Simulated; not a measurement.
Base system: Al in the fcc (Cu type) structure (space group Fm-3m, No. 225; a = 3.9920 Å). Axes: x, y, z lie along the cube axes.

The values are results of plane-wave PAW DFT at the r2SCAN level (unnamed code 500 eV), no spin-orbit coupling, not measurements.

Strains are applied to the cell and any free atomic positions relax; under biaxial strain the out-of-plane vector relaxes too; under stress the whole cell relaxes.

One change was made to it. Results:

The energy rises by 7.9 meV/atom; the shortest interatomic distance falls by 0.0793 Å to 2.743 Å.

Q: Which change produced these results?
(A) uniaxial stress, 2 GPa compression along x
(B) tensor shear ε_xy = +0.61 %
(C) biaxial strain −4.86 %, plane normal [111], relaxed out of plane
(D) tensor shear ε_xz = +2.81 %

A: D, tensor shear ε_xz = +2.81 %. For comparison, the energy relative to the base in the other runs: biaxial strain −4.86 %, plane normal [111], relaxed out of plane gives +51 meV/atom; tensor shear ε_xy = +0.61 % gives +0.4 meV/atom; uniaxial stress, 2 GPa compression along x gives +1.7 meV/atom.

Without a gap, meshes like the base's 20×20×20 leave anisotropic stresses uncertain by several tenths of a GPa, and small strain energies with them. Beyond what the load breaks, stability against distortions was not tested.
